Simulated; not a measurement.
Base system: Ir in the diamond structure (space group Fd-3m, No. 227; a hypothetical phase, not in the database extracts checked).

```cif
data_Ir8
_chemical_formula_sum 'Ir8'
_space_group_name_H-M_alt 'Fd-3m :1'
_space_group_IT_number 227
_space_group_name_Hall 'F 4d 2 3 -1d'
_cell_length_a 5.50616
_cell_length_b 5.50616
_cell_length_c 5.50616
_cell_angle_alpha 90.000
_cell_angle_beta 90.000
_cell_angle_gamma 90.000
loop_
_atom_site_label
_atom_site_type_symbol
_atom_site_symmetry_multiplicity
_atom_site_Wyckoff_symbol
_atom_site_fract_x
_atom_site_fract_y
_atom_site_fract_z
_atom_site_occupancy
Ir1 Ir 8 a 0.00000 0.00000 0.00000 1
```
(The calculation used a cell of 2 atoms; values per cell refer to that cell.)

Levels (PAW): PBEsol (420 eV, no spin-orbit coupling); PBEsol+SOC (420 eV, noncollinear with spin-orbit coupling).

The geometry is relaxed with PBEsol.

| Quantity | Value |
|---|---|
| PBEsol pressure | 0.0 GPa |

Task: Predict the pressure from PBEsol+SOC.

Result: The pressure goes from zero to 0.2 GPa.

Single points use the geometry relaxed with PBEsol. Differences between runs with and without spin-orbit coupling are approximate. No phonon test of stability was made. The runs without spin-orbit coupling are not spin-polarised.
